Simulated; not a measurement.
The structure below was relaxed with PBE, PAW, 420 eV (no spin-orbit coupling), at pressure 10 GPa.

```
CaClF
1.0
    3.76116     0.00000     0.00000
    0.00000     3.76116     0.00000
    0.00000     0.00000     6.53158
Ca Cl F
2 2 2
Direct
  0.00000   0.50000   0.79745
  0.50000   0.00000   0.20255
  0.50000   0.00000   0.63942
  0.00000   0.50000   0.36058
  0.50000   0.50000   0.00000
  0.00000   0.00000   0.00000
```

Q: Find the space group and the Wyckoff positions.

A: Space group P4/nmm, origin choice 1 (No. 129); a = 3.761 Å, b = 3.761 Å, c = 6.532 Å, α = 90.00°, β = 90.00°, γ = 90.00°

| atom | site | symmetry | x | y | z |
|---|---|---|---|---|---|
| Ca | 2c | 4mm | 0.5000 | 0.0000 | 0.2026 |
| Cl | 2c | 4mm | 0.0000 | 0.5000 | 0.3606 |
| F | 2a | -4m2 | 0.0000 | 0.0000 | 0.0000 |

Load acts through the strain it causes; cell and atoms are relaxed under it. Stability against distortions was not tested. No other phases were tried under pressure. The cell was made from CaClF (space group P4/nmm, No. 129) by this change: pressure 10 GPa.
